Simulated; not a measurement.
Take Cu₃N (space group Pm-3m, No. 221) as the base.

```yaml
crystal:
  lattice:
    - [3.76491, 0.00000, 0.00000]
    - [0.00000, 3.76491, 0.00000]
    - [0.00000, 0.00000, 3.76491]
  atoms:
    - { symbol: N, position: [0.00000, 0.00000, 0.00000] }
    - { symbol: Cu, position: [0.50000, 0.00000, 0.00000] }
    - { symbol: Cu, position: [0.00000, 0.00000, 0.50000] }
    - { symbol: Cu, position: [0.00000, 0.50000, 0.00000] }
```

The other end (x = 1) is Cu3P in the anti-ReO3 type structure (space group Pm-3m, No. 221; a hypothetical phase, not in the database extracts checked): 20.12 Å³/atom, gap 0.39 eV; this end may not be an ambient phase.

Method: plane-wave PAW DFT at the PBEsol level (unnamed code 420 eV), no SOC.

The change: a fraction x = 0.333 of the N sites is given to P, ordered in a cell of 12 atoms (starting symmetry P-3m1) and fully relaxed.

Tabulated Pauling electronegativity and covalent radius: N 3.04, 0.71 Å; P 2.19, 1.07 Å.

Starting cell:

```
Cu9PN2
1.0
   -3.96659    -3.96659     0.00000
    0.00000     3.96659    -3.96659
    3.96659    -3.96659    -3.96659
N P Cu
2 1 9
Cartesian
  0.00000   0.00000   0.00000
  0.00000   0.00000  -3.96659
  0.00000  -3.96659  -3.96659
 -1.98329   0.00000  -3.96659
  1.98329   0.00000  -3.96659
  1.98329  -3.96659  -3.96659
  0.00000  -3.96659  -5.94988
  0.00000   0.00000  -1.98329
  0.00000  -3.96659  -1.98329
  0.00000  -5.94988  -3.96659
  0.00000   1.98329  -3.96659
  0.00000  -1.98329  -3.96659
```

Problem. Predict the new mean first-shell distances and deviation of the volume from the linear.

Solution. The mean first-shell distances comes out as N–Cu 1.886 Å (end compound 1.882 Å), P–Cu 2.172 Å (end compound 2.159 Å); the deviation of the volume from the linear (Vegard-type) interpolation amounts to -2.7 %.

These are small ordered cells, not random alloys; other orderings at the same x differ. Stability against distortions was not tested. The final runs are not spin-polarised.
